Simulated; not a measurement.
```xyz
28
Lattice="4.6864 0.0000 0.0000 0.0000 6.6274 0.0000 0.0000 0.0000 30.9493" Properties=species:S:1:pos:R:3 pbc="T T T"
Cd     0.0000     0.1725     0.1872
Se     2.3432     1.5736     0.0151
Cd     2.3432     3.3354     2.0698
Se     0.0000     4.8811     2.0884
Cd     0.0000     0.0197     4.1767
Se     2.3432     1.5720     4.1647
Cd     2.3432     3.3279     6.2457
Se     0.0000     4.8816     6.2457
Cd     0.0000     0.0197     8.3146
Se     2.3432     1.5720     8.3266
Cd     2.3432     3.3354    10.4215
Se     0.0000     4.8811    10.4029
Cd     0.0000     0.1725    12.3041
Se     2.3432     1.5736    12.4762
Ag     2.3432     3.2050    14.5383
I      0.0000     4.9744    14.7083
Ag     0.0000     0.0421    17.0399
I      2.3432     1.7029    17.0263
Ag     2.3432     3.3440    19.3751
I      0.0000     5.0046    19.3767
Ag     0.0000     0.0330    21.7203
I      2.3432     1.6907    21.7203
Ag     2.3432     3.3440    24.0655
I      0.0000     5.0046    24.0639
Ag     0.0000     0.0421    26.4007
I      2.3432     1.7029    26.4143
Ag     2.3432     3.2050    28.9023
I      0.0000     4.9744    28.7323
```

Calculation: PBE (plane waves to 420 eV, PAW). Spin–orbit coupling is left out; PBE gaps are too small against experiment; with elements this heavy it can move edges by tenths of an eV. Its k-point mesh 5×4×1, Fermi–Dirac width 0.01 eV.

### Question
This cell holds two materials in layers. Name them, and give its gap.

### Answer
A (110) superlattice of 7 layers of CdSe and 7 of AgI (both in the zinc blende type), in-plane lattice that of AgI; the cell holds Cd7Se7Ag7I7 (CdSe and AgI held in this type, which need not be the stable form).
The strain of bulk CdSe held on this lattice, in plane and along the normal is +6.97 %, then -5.21 % and the PBE gap of the superlattice over the mesh and listed points off it comes out as 0.30 eV.
